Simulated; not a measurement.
The starting structures come from a database of crystals and need not be the phases stable at ambient conditions.

Given:

```
BP
1.0
    3.18832     0.00000     0.00000
   -1.59416     2.76117     0.00000
    0.00000     0.00000     5.29007
B P
2 2
Direct
  0.66667   0.33333   0.50041
  0.33333   0.66667   0.00041
  0.66667   0.33333   0.87459
  0.33333   0.66667   0.37459
```

Space group of this cell: P6_3mc, wurtzite. The cell is taken as given.

Level of theory: r2SCAN (plane waves, PAW).

The current runs along the normal of the first two printed vectors; no spin-orbit coupling. Scaled by the factor s: all lengths (ions clamped). Meshes 12×12×6 and 12×12 across the current in all rows.

```json
[
 {"s": "0.98", "mean pressure (GPa)": "12.1", "band gap (eV)": "?"},
 {"s": "1.00", "mean pressure (GPa)": "0.4", "band gap (eV)": "1.18"},
 {"s": "1.02", "mean pressure (GPa)": "-8.7", "band gap (eV)": "1.43"}
]
```

**Question.** Take the slope of the band gap against ln s from the two given rows, extrapolate to s = 0.98, and say what the run there gives.

**Answer.** Slope = (1.43 − 1.18) / ln 1.02 = 12.6 eV. The line gives 1.18 + (12.6) × ln 0.98 = 0.92 eV. The run gives 0.91 eV, 0.01 eV under the line, 6 % of the predicted step.
